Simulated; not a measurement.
Defect migration in cubic BaSnO3: interstitial H, charge state +1. Method: PBE, PAW (plane waves to 420 eV).

60-site cell at the relaxed PBE lattice, one k-point at (0.250, 0.250, 0.250), smearing 0.05 eV, spin-restricted, no finite-size correction. Energies are static. Spin-orbit coupling is left out. PBE gaps are too small, and in this host the defect's levels may merge with the bands. The host phase is not the lowest at 0 K, so the defect can set off distortions of the whole cell. The charge state is imposed; whether it is stable for some Fermi level was not computed. Sites that were not tried may lie lower.

Barriers: single points on a 2×2×2 k-point mesh shifted by half a step at the bands' geometries.

Relaxed starting cell (atoms counted from 1):

```xyz
61
Lattice="8.3519 0.0000 0.0000 0.0000 8.3519 0.0000 0.0000 0.0000 12.5279" Properties=species:S:1:pos:R:3 pbc="T T T"
Ba    -0.0770     0.0020    -0.1469
Ba    -0.0760     0.0014     4.3370
Ba     0.0001     0.0013     8.3591
Ba    -0.0324     4.1753    -0.0587
Ba    -0.0331     4.1760     4.2488
Ba     0.0010     4.1770     8.3590
Ba     4.1805     0.0001    -0.0415
Ba     4.1802     0.0007     4.2317
Ba     4.1544     0.0007     8.3592
Ba     4.2094     4.1777    -0.0370
Ba     4.2101     4.1771     4.2267
Ba     4.1522     4.1768     8.3590
Sn     2.0945     2.1885     2.0951
Sn     2.0822     2.0925     6.2708
Sn     2.0819     2.0923    10.4472
Sn     2.0961     6.1617     2.0948
Sn     2.0823     6.2621     6.2704
Sn     2.0821     6.2617    10.4472
Sn     6.2815     2.0741     2.0950
Sn     6.2470     2.0944     6.2871
Sn     6.2468     2.0943    10.4308
Sn     6.2833     6.2817     2.0949
Sn     6.2474     6.2600     6.2870
Sn     6.2473     6.2598    10.4309
O      2.1474     0.0055     2.0938
O      2.0160    -0.0001     6.2851
O      2.0172    -0.0004    10.4354
O      1.7831     4.1740     2.0963
O      2.1343     4.1787     6.2515
O      2.1333     4.1783    10.4648
O      6.0107    -0.0019     2.0953
O      6.2927     0.0027     6.2688
O      6.2913     0.0024    10.4499
O      6.4900     4.1821     2.0953
O      6.1945     4.1760     6.2723
O      6.1953     4.1760    10.4460
O      0.0286     1.7678     2.0947
O     -0.0107     2.1429     6.2752
O     -0.0111     2.1422    10.4422
O      0.0405     6.6015     2.0944
O     -0.0129     6.2127     6.2800
O     -0.0131     6.2138    10.4381
O      4.1638     2.2689     2.0949
O      4.1651     2.0330     6.2669
O      4.1651     2.0336    10.4508
O      4.1595     6.0948     2.0951
O      4.1680     6.3227     6.2608
O      4.1679     6.3220    10.4557
O      2.0900     2.0748     0.0191
O      2.0903     2.0742     4.1709
O      2.0819     2.1052     8.3589
O      2.0883     6.2766     0.0194
O      2.0876     6.2818     4.1702
O      2.0872     6.2494     8.3588
O      6.2637     2.0937     0.0052
O      6.2645     2.0947     4.1848
O      6.2521     2.0867     8.3589
O      6.2683     6.2603     0.0050
O      6.2698     6.2605     4.1851
O      6.2463     6.2675     8.3588
H      1.1623    -0.0083     2.0946
```
Cell charge +1.

End state 1 differs by these moves (Å; atoms that move under 0.08 Å are left out):

| atom | element | Δx | Δy | Δz |
|---|---|---|---|---|
| 1 | Ba | 0.04 | 0.00 | 0.13 |
| 2 | Ba | -0.07 | 0.00 | -0.08 |
| 8 | Ba | 0.13 | 0.00 | 0.04 |
| 26 | O | 0.04 | 0.00 | 0.14 |
| 28 | O | 0.16 | 0.00 | 0.10 |
| 29 | O | -0.03 | 0.00 | -0.20 |
| 30 | O | -0.01 | 0.00 | 0.09 |
| 31 | O | 0.14 | 0.00 | 0.02 |
| 34 | O | -0.13 | 0.00 | -0.01 |
| 37 | O | -0.03 | 0.21 | 0.00 |
| 40 | O | -0.04 | -0.22 | 0.00 |
| 50 | O | 0.00 | -0.24 | -0.03 |
| 51 | O | -0.01 | 0.12 | -0.01 |
| 53 | O | 0.00 | 0.24 | -0.03 |
| 54 | O | 0.00 | -0.12 | -0.01 |
| 61 | H | 0.95 | 0.01 | 1.00 |

Give the forward and backward barriers to end state 1 at the level PBE, PAW.

forward 0.22 eV, backward 0.19 eV; at the saddle point atom 61 has neighbours O at 0.97 Å. The saddle point's order was not checked, and it lies on a symmetry element of the cell, where a band can be held.
